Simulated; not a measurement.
**B20 (FeSi-type) SiOs**

All values below come from PBE0 (plane waves, PAW).

Numerical settings: plane-wave cutoff 500 eV, 6×6×6 k mesh, gaussian smearing 0.02 eV, no spin polarisation, scalar-relativistic PAW data made under PBE.

Cell: relaxed with r²SCAN: a = b = c = 4.758 Å, α = β = γ = 90.00°.

```json
{
  "band_gap": "1.88 eV (on the SCF k mesh)"
}
```

Note: cell and atoms aren't relaxed at this level (largest force component 0.06 eV/Å, pressure -3.3 GPa).

Spin–orbit coupling is not included.

Computed values are for the static lattice.

The result took very roughly 8 core-minutes.
